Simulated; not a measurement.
## Trends in Al wires along [110]

Levels: PBE (plane waves to 420 eV, PAW). Each body is periodic along its axis alone, with about 11 Å of vacuum beside it. Idealised models, cut from the bulk lattice. Each keeps the symmetry and period of its start, and lower forms weren't sought.

| atoms a period | period (Å) | width (Å) | energy over the bulk (meV/atom) | ideal conductance (e²/h) |
|---|---|---|---|---|
| 7 | 2.60 | 5.5 | 523 | 12 |
| 9 | 2.68 | 8.2 | 445 | 12 |
| 19 | 2.72 | 11.2 | 322 | 26 |

The energy over the bulk goes from 523 to 322 meV/atom as the share of surface atoms falls. Spread over a cylinder 2.5 Å wider than the nuclei (energy × atoms / period / circumference), it is a surface energy of 0.9 J/m² for the thinnest wire and 0.8 J/m² for the thickest; edges and the choice of radius enter both.

Modes grow with the section: 12 at 7 atoms a period and 26 at 19, or 4.5 and 3.7 for each atom per Å of length.
